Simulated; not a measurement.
## BaTiO3 (R3m, No. 160, 5 atoms in the cell; start COD 9014074): smallest direct gap on the k points sampled by level of theory

No measured value is used here.

```tsv
level (code)	value (eV)	cell (Å³/atom)
LDA	2.33	12.28
PBEsol	2.62	12.69
r²SCAN	___	13.03
r²SCAN+rVV10	3.08	12.84
```

**Question.** Complete the blanks.

**Answer.** 
- r²SCAN, value (eV): 3.25

At these levels the smallest gap is indirect and lower: LDA 2.15, PBEsol 2.32, r²SCAN 2.87, r²SCAN+rVV10 2.74 eV. Computed values are for a static lattice. Levels without +SOC have no spin–orbit coupling; where heavier elements are present it shifts gaps, mostly down, and can invert bands.  Each level is taken at its own relaxed cell. Cutoffs differ between the levels. The program's density-functional and Hartree–Fock values are scalar-relativistic unless marked +SOC, with PAW data made under PBE.
